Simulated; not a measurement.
# Zn on the Al site (zinc-blende AlP host)

The numbers are results of PBE, PAW (plane waves to 420 eV), not measurements. A 2×2×2 supercell of 64 sites was used; the energies come from a 2×2×2 shifted sampling of its zone. Site at the start: the Al site. Energies of charged states are corrected for periodic images (point charge plus alignment at distant sites). Dielectric constants: PBE linear response of the host. Host gap at this level: 1.63 eV. A cell of this size leaves errors of a few tenths of an eV. Levels are measured in PBE's own, too narrow, gap. Spin–orbit coupling is left out. Each state is the lowest found from its start.

Formation energies E_f are given with the Fermi level at the valence-band maximum. Chemical conditions: P-rich (Δμ(Al) = -1.26 eV, Δμ(Zn) = -0.83 eV, bounded by ZnP2 (P4_32_12); only phases computed here count, gases as isolated molecules at 0 K). Reference phases: Al: fcc Al, Zn: hcp Zn.

```json
[
 {"charge": "+1*", "moment (μB)": "not spin-polarised", "largest move off a lattice site (Å)": "0.01", "image correction with alignment (eV)": "–", "E_f, P-rich (eV)": "–"},
 {"charge": "0*", "moment (μB)": "0.9", "largest move off a lattice site (Å)": "0.02", "image correction with alignment (eV)": "–", "E_f, P-rich (eV)": "–"},
 {"charge": "−1", "moment (μB)": "not spin-polarised", "largest move off a lattice site (Å)": "0.03", "image correction with alignment (eV)": "0.15", "E_f, P-rich (eV)": "1.44"}
]
```

* At this level the carrier isn't localised at the defect: at charge +1 holes occupy the valence band; at charge 0 holes occupy the valence band. Such a state is shallow or no state of the defect, and this cell gives it no level.
